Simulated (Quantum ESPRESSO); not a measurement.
Quantum ESPRESSO run on CdTe (R3m, 2 atoms in the cell): self-consistent single point.

Level of theory: PBE, SSSP 1.1.2 efficiency (PBE) pseudopotentials (plane waves; Quantum ESPRESSO).

```xyz
2
Lattice="2.2979 -1.3267 3.7525 0.0000 2.6534 3.7525 -2.2979 -1.3267 3.7525" Properties=species:S:1:pos:R:3 pbc="T T T"
Cd     0.0000     0.0000     0.0500
Te     0.0000     0.0000     2.8143
```

Reference input (self-consistent single point, DFT, PBE, plane waves, SSSP 1.1.2 efficiency (PBE) pseudopotentials): ecutwfc = 45 Ry; ecutrho = 360 Ry; occupations = smearing; smearing = fd; degauss = 0.0036749 Ry; potentials = {Cd: Cd.pbe-dn-rrkjus_psl.0.3.1.UPF, Te: Te_pbe_v1.uspp.F.UPF}; K_POINTS = automatic 3 3 3 0 0 0; conv_thr = 1e-09 Ry; mixing_beta = 0.3. This run's input differs from it in these lines:

```diff
@@ -32,3 +32,3 @@
 K_POINTS {automatic}
-3 3 3  0 0 0
+4 4 4  0 0 0
```

Log, with long lists cut:

```
     Self-consistent Calculation

     iteration #  1     ecut=    45.00 Ry     beta= 0.30

---- Real-time Memory Report at c_bands before calling an iterative solver
           215 MiB given to the printing process from OS
            43 MiB allocation reported by mallinfo(arena+hblkhd)
------------------

     Threshold (ethr) on eigenvalues was too large:
     Diagonalizing with lowered threshold

---- Real-time Memory Report at c_bands before calling an iterative solver
           224 MiB given to the printing process from OS
            56 MiB allocation reported by mallinfo(arena+hblkhd)
------------------

   [... lines left out ...]

---- Real-time Memory Report at c_bands before calling an iterative solver
           238 MiB given to the printing process from OS
            70 MiB allocation reported by mallinfo(arena+hblkhd)
------------------

     total energy              =    -148.80159678 Ry
     estimated scf accuracy    <          2.6E-09 Ry

     iteration # 18     ecut=    45.00 Ry     beta= 0.30

---- Real-time Memory Report at c_bands before calling an iterative solver
           238 MiB given to the printing process from OS
            70 MiB allocation reported by mallinfo(arena+hblkhd)
------------------
     End of self-consistent calculation

     the Fermi energy is     5.3347 ev

!    total energy              =    -148.80159678 Ry
     estimated scf accuracy    <          1.1E-10 Ry
     smearing contrib. (-TS)   =      -0.00000237 Ry
     internal energy E=F+TS    =    -148.80159442 Ry

     convergence has been achieved in  18 iterations

     Forces acting on atoms (cartesian axes, Ry/au):

     atom    1 type  1   force =    -0.00000000   -0.00000000   -0.01016590
     atom    2 type  2   force =     0.00000000    0.00000000    0.01016590

     Total force =     0.014377     Total SCF correction =     0.000015

          total   stress  (Ry/bohr**3)                   (kbar)     P=       20.44
   0.00010657   0.00000000  -0.00000000           15.68        0.00       -0.00
   0.00000000   0.00010657   0.00000000            0.00       15.68        0.00
   0.00000000   0.00000000   0.00020373            0.00        0.00       29.97

   JOB DONE.
```

The run converged in 18 iterations. Against the reference run the free energy drops by 93.5 meV/atom, the pressure goes from 2.66 to 2.04 GPa, the largest force hardly changes (0.262 to 0.261 eV/Å) and the gap on the mesh goes from 0.682 to 0.707 eV.

The starting cell has typed, rounded lattice constants, without a prior relaxation at this level. Its lattice was rescaled by up to half a per cent. One atom was moved a little off its site on purpose. Spin-orbit coupling is off.
